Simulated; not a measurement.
Structures of equal composition on the (111)A surface of zinc-blende GaSb (Ga plane on top): 2x2 Si adatom at H3; 2x2 Si adatom at T4. The slabs share one bottom face, and each structure is named by its start. These are constructed structures in small cells; real faces may alloy, dewet or reconstruct in larger ones, and not all known structures of the face are among them. Slabs of about 15 Å with all that they carry, Fermi-Dirac smearing of 0.025 eV. Bottom of the slabs: H caps. Relaxed from the named starts with such symmetry as they have, on meshes of like density; energies extrapolated to zero smearing; no spin-orbit coupling, no U. Spin-polarised runs, if any, are marked in brackets, and their order is one that fits the cell; the others ran without spin.

Host crystal: zinc-blende GaSb, a metal or without a clear band gap (PBE, scalar-relativistic without spin-orbit coupling).

Level of theory: PBE (plane waves to 420 eV, PAW).

Q: Put the candidates in order of energy per 1x1 cell, lowest first, for PBE.

A: 2x2 Si adatom at T4 (0.000 eV (3 Ga–Si bonds formed) [spin start, no net moment], no gap over 0.04 eV on the mesh), 2x2 Si adatom at H3 (0.064 eV [spin, 0.6 μB a cell], no gap over 0.04 eV on the mesh)
